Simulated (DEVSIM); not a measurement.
System: Mo/Ta2O5/n-Ge capacitor, at 450 K.

```tsv
layer (left to right)	material	thickness (nm)	Nd (cm⁻³)
1	Ta2O5	7.40	-
2	Ge	2900	4.2e16
```

Metal gate on the left, work function 4.6 eV. Fixed charge at the semiconductor interface -1.4e10 cm⁻² (in units of +e); no interface traps.

This is a model device: material constants are rounded textbook-type values typed into the input, and sizes, dopings and lifetimes were drawn at random. Values at 300 K; Nc and Nv go as T^1.5, mobilities as T to minus their exponent, the gap by Varshni's rule with the affinity fixed.

```csv
parameter,Ta2O5,Ge
gap (eV),4.4,0.664
affinity (eV),3.3,4
permittivity,24,16
Nc (cm⁻³),-,1.04e19
Nv (cm⁻³),-,6e18
Varshni α (eV/K),-,0.000477
Varshni β (K),-,235
```

Simulated with DEVSIM: 1D Poisson equation in equilibrium, Boltzmann statistics, complete ionisation; no quantum confinement or tunnelling. Metal contacts follow the ideal Schottky-Mott rule: no Fermi-level pinning, no interface dipoles.

**Question.** Tabulate band edges, carrier densities and field at 0.2 V on the gate.

**Answer.** Energies count from the Fermi level of the right contact; mesh points crowd at the junctions.

| x (μm) | Ec (eV) | Ev (eV) | n (cm⁻³) | p (cm⁻³) | field (V/cm) |
|---|---|---|---|---|---|
| 0.000 | 1.100 | -3.300 | < 1e2 | < 1e2 | -23000 |
| 0.001199 | 1.097 | -3.303 | < 1e2 | < 1e2 | -23000 |
| 0.003123 | 1.093 | -3.307 | < 1e2 | < 1e2 | -23000 |
| 0.005538 | 1.087 | -3.313 | < 1e2 | < 1e2 | -23000 |
| 0.007324 | 1.083 | -3.317 | < 1e2 | < 1e2 | -23000 |
| 0.008604 | 0.378 | -0.225 | 1.1e15 | 3.3e16 | -36000 |
| 0.01139 | 0.369 | -0.234 | 1.4e15 | 2.6e16 | -33000 |
| 0.02048 | 0.341 | -0.262 | 2.9e15 | 1.3e16 | -27000 |
| 0.03727 | 0.303 | -0.300 | 7.8e15 | 4.8e15 | -19000 |
| 0.07162 | 0.260 | -0.344 | 2.4e16 | 1.6e15 | -7500 |
| 0.1487 | 0.238 | -0.365 | 4.1e16 | 9.0e14 | -570 |
| 0.3999 | 0.237 | -0.367 | 4.3e16 | 8.6e14 | ≈ 0 |
| 0.8643 | 0.237 | -0.367 | 4.3e16 | 8.6e14 | ≈ 0 |
| 1.764 | 0.237 | -0.367 | 4.3e16 | 8.6e14 | ≈ 0 |
| 2.494 | 0.237 | -0.367 | 4.3e16 | 8.6e14 | ≈ 0 |
| 2.718 | 0.237 | -0.367 | 4.3e16 | 8.6e14 | ≈ 0 |
| 2.818 | 0.237 | -0.367 | 4.3e16 | 8.6e14 | ≈ 0 |
| 2.867 | 0.237 | -0.367 | 4.3e16 | 8.6e14 | ≈ 0 |
| 2.894 | 0.237 | -0.367 | 4.3e16 | 8.6e14 | ≈ 0 |
| 2.902 | 0.237 | -0.367 | 4.3e16 | 8.6e14 | ≈ 0 |
| 2.905 | 0.237 | -0.367 | 4.3e16 | 8.6e14 | ≈ 0 |
| 2.907 | 0.237 | -0.367 | 4.3e16 | 8.6e14 | ≈ 0 |
